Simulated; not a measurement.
Base system: TaS2 in the CdI2 type structure (space group P-3m1, No. 164; a = 3.2747 Å, c = 5.5877 Å; layered, stacked along the Cartesian z axis).

Method: PBEsol-D3(BJ) (plane waves to 420 eV, PAW, no spin-orbit coupling).

One change was made to it. Results:

| quantity | base | after |
|---|---|---|
| c/a ratio | 1.706 | 2.112 |
| shortest interatomic distance | 2.445 Å | 2.555 Å |
| density | 7.84 g/cm³ | 8.98 g/cm³ |

### Question
What was done to the base?
A. S → Se
B. Ta → Hf
C. S → Si
D. S → P

### Answer
C, S → Si. For comparison, the c/a ratio in the other runs: S → Se gives 1.761; Ta → Hf gives 1.572; S → P gives 1.734.

Stability against distortions to lower symmetry was not tested. As relaxed here, TaSi2 and TaP2 are hypothetical phases, not in the database extracts checked. For TaSe2 in this form, whether it has been made was not checked. The final runs are not spin-polarised. An odd electron count without spin: TaSi2, TaS2, TaSe2 and TaP2. TaSi2 changed shape or symmetry markedly on relaxing and may have left the parent's structure type. The D3 term's C6 switches between coordination references near this geometry, which can add small steps to energies.

The program is a quantum-chemistry and plane-wave code.
